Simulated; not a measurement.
The starting structures come from a database of crystals and need not be the phases stable at ambient conditions.

By PBEsol, the system below comes out a metal.

## Open channels of ZrH2 (Fm-3m, fluorite, not sure to be the ambient phase, 3 atoms a cell, 9.3 Å³ an atom, -5 GPa at this level) against energy

The numbers are results of PBEsol (plane waves, PAW), not measurements.

Direction: normal of (111); mesh across the current 36×36; rigid bands, no spin-orbit coupling.

```
E − E_F (eV)  G/A, both spins (10¹⁵ S/m²)
------------  ---------------------------
-1.4                                 0.61
-1.2                                 0.60
-1.0                                 0.59
-0.8                                  ___
-0.6                                 0.53
-0.4                                  ___
-0.2                                  ___
0.0                                  0.61
0.2                                  0.54
0.4                                  0.61
0.6                                  0.67
0.8                                  0.76
1.0                                  0.88
1.2                                   1.2
1.4                                   1.2
```

**Question.** Fill in the missing entries.

**Answer.** 
- -0.8, G/A, both spins (10¹⁵ S/m²): 0.56
- -0.4, G/A, both spins (10¹⁵ S/m²): 0.45
- -0.2, G/A, both spins (10¹⁵ S/m²): 0.43
